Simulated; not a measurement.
BAs under load (space group Imm2), r2SCAN with spin-orbit coupling, rigid bands. Condition of this run: uniaxial stress along [110] of -9.6 GPa (compression positive) (the target of the relaxation). Band gap 0.87 eV, N_c = 2.04e19 cm⁻³ and N_v = 3.32e18 cm⁻³ at 300 K, conductivity masses along y (a = (0.04, 2.42, 2.36) Å; b = (2.42, 0.04, 2.36) Å; c = (2.47, 2.47, 0.00) Å) of 0.233 mₑ (electrons) and 0.273 mₑ (holes). Take k_BT = 0.02585 eV.

**Question.** What built-in voltage has an abrupt junction with N_A = 1e17 and N_D = 1e18 cm⁻³, all dopants ionised?

**Answer.** V_bi = E_g/e − (k_BT/e) ln(N_c N_v/(N_A N_D)) = 0.87 − 0.02585 × 6.52 = 0.70 V, for the computed gap.

**Question.** Find the intrinsic carrier density and the intrinsic Fermi level.

**Answer.** n_i = √(N_c N_v) exp(−E_g/2k_BT) = 8.23e18 × exp(−16.83) = 4.1e11 cm⁻³. The level lies (k_BT/2) ln(N_v/N_c) = -23 meV from mid-gap (positive towards the conduction band). Each 0.1 eV added to the gap lowers n_i by a factor of 6.9.

**Question.** What thermal injection velocity √(2k_BT/πm) limits a ballistic channel along the direction named?

**Answer.** 1.11e7 cm/s for electrons and 1.03e7 cm/s for holes, a ratio of √(m_h/m_e) = 1.08, for dilute carriers.

Rigid bands with the computed gap; masses take one relaxation time for all states. Geometry: cell and atoms relaxed with PBEsol.
